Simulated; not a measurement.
## What P = 3 GPa does to BaH2

The parent structure is BaH₂ (space group P-3m1, No. 164; a = 3.864 Å, c = 3.239 Å).

One thing is altered: cell and atoms relaxed at P = 3 GPa.

Calculations: Kohn–Sham DFT with the PBEsol-D3(BJ) functional, run with PAW and 420 eV plane waves, no SOC. Γ-centred 10×10×10 mesh, Fermi–Dirac width 0.05 eV.

The density grows by 0.48 g/cm³ to 6.01 g/cm³ and the lattice parameter a shrinks by 0.110 Å, from 3.864 Å to 3.754 Å. The c/a ratio increases by 0.002 (0.838 → 0.841) and the shortest interatomic distance decreases by 0.093 Å (2.264 Å → 2.171 Å). The enthalpy H = E + PV relative to the base's energy comes out as +0.25 eV/atom and the band gap is still zero.

Final structure:

```yaml
crystal:
  lattice:
    - [3.75357, 0.00000, 0.00000]
    - [-1.87678, 3.25069, 0.00000]
    - [0.00000, 0.00000, 3.15629]
  atoms:
    - { symbol: Ba, position: [0.00000, 0.00000, 0.00000] }
    - { symbol: H, position: [0.33333, 0.66667, 0.47877] }
    - { symbol: H, position: [0.66667, 0.33333, 0.52123] }
```

Relaxations can't break the symmetry they start with, and stability was not tested. BaH2 in this structure type is a model phase that may not exist. A zero or small gap at this level can be the functional's error rather than a property of the material.
